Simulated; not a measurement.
The work function (top / bottom face where they differ) in a series of structures.

Cell A: a slab of Ir (fcc, Fm-3m) cut along (111), 5 atoms, hexagonal cell of 2.74 Å (6.5 Å²), symmetry P-3m1 within 0.02 Å, 8.8 Å thick under 16 Å of vacuum, in-plane vectors held at the crystal's; planes from bottom to top: Ir × 5; all atoms within 0.5 Å of the crystal's sites, in a cell too small to show a reconstruction; spin state with PBE: run without spin, k-point mesh 19×19×1.
```
Ir
1.0
    2.73774     0.00000     0.00000
    1.36887     2.37095     0.00000
    0.00000     0.00000    24.94143
Ir
5
Direct
  0.66667   0.66667   0.32280
  0.00000   0.00000   0.41058
  0.33333   0.33333   0.50000
  0.66667   0.66667   0.58942
  0.00000   0.00000   0.67720
```

Cell B: a slab of Ir (fcc, Fm-3m) cut along (111), 21 atoms, hexagonal cell of 5.48 Å (26.0 Å²), symmetry P3m1 within 0.02 Å, 9.9 Å thick under 16 Å of vacuum, in-plane vectors held at the crystal's; planes from bottom to top: Ir4 × 5 | H; added, foreign or displaced atoms, above the top plane: H bound to 3 Ir at 1.90 Å; spin state with PBE: run without spin, k-point mesh 10×10×1.
```
CELL_PARAMETERS angstrom
      5.47549     0.00000     0.00000
      2.73774     4.74191     0.00000
      0.00000     0.00000    25.84911
ATOMIC_POSITIONS crystal
  Ir 0.83333 0.33333 0.31128
  Ir 0.33351 0.33298 0.31125
  Ir 0.83298 0.83351 0.31125
  Ir 0.33351 0.83351 0.31125
  Ir 0.00000 0.00000 0.39596
  Ir 0.50000 0.00000 0.39603
  Ir 0.00000 0.50000 0.39596
  Ir 0.50000 0.50000 0.39596
  Ir 0.16691 0.16655 0.48217
  Ir 0.66655 0.16655 0.48217
  Ir 0.16667 0.66667 0.48221
  Ir 0.66655 0.66691 0.48217
  Ir 0.83333 0.33333 0.56846
  Ir 0.33329 0.33341 0.56841
  Ir 0.83341 0.83329 0.56841
  Ir 0.33329 0.83329 0.56841
  Ir 0.99706 0.00588 0.65397
  Ir 0.50000 0.00000 0.65296
  Ir 0.99706 0.49706 0.65397
  Ir 0.50588 0.49706 0.65397
  H  0.16667 0.66667 0.69316
```

Cell C: a slab of Ir (fcc, Fm-3m) cut along (111), 6 atoms, hexagonal cell of 2.74 Å (6.5 Å²), symmetry P3m1 within 0.02 Å, 9.9 Å thick under 16 Å of vacuum, in-plane vectors held at the crystal's; planes from bottom to top: Ir × 5 | H; added, foreign or displaced atoms, above the top plane: H bound to 3 Ir at 1.89 Å; spin state with PBE: run without spin, k-point mesh 19×19×1.
```xyz
6
Lattice="2.7377 0.0000 0.0000 1.3689 2.3710 0.0000 0.0000 0.0000 25.8491" Properties=species:S:1:pos:R:3 pbc="T T T"
Ir     2.7377     1.5806     8.0264
Ir     0.0000     0.0000    10.2153
Ir     1.3689     0.7903    12.4374
Ir     2.7377     1.5806    14.6646
Ir     0.0000     0.0000    16.9124
H      1.3689     0.7903    17.9467
```

Computed with an electronic-structure code (plane waves, PAW), the program's default PAW set, cutoff 420 eV, 500 eV for r2SCAN. The structures are at rest with PBE, within the held lattices; other levels are single points on them. Neutral cells; Fermi-Dirac smearing of at most 0.10 eV in the solids, energies taken to zero width. The lattices are those relaxed with PBE, so at other levels the solids can be strained, which adds to the spread. Larger cells are relaxed from a start prepared with the learned potential CHGNet till forces fall under 0.03 eV/Å, which some starts already meet. Cells are local rest points, mostly with their start's symmetry. Spin-orbit coupling is left out. No correction for cell size. A dispersion term ran beside these levels; it doesn't touch the electrons. Vacuum level less Fermi level; the slabs are metallic.

Problem. Predict the work function (top / bottom face where they differ) (eV) of each cell with PBE.

Solution. 
```
cell          PBE
----  -----------
A            5.52
B     5.38 / 5.52
C     4.88 / 5.52
```

With PBE the top face's value is lowest for C and highest for A.

Problem. And at the other levels?

Solution. 
```json
[
 {"cell": "A", "r2SCAN": "5.56"},
 {"cell": "B", "r2SCAN": "5.44 / 5.56"},
 {"cell": "C", "r2SCAN": "4.98 / 5.56"}
]
```

With r2SCAN the top face's value is lowest for C and highest for A.

The program is a first-principles code.
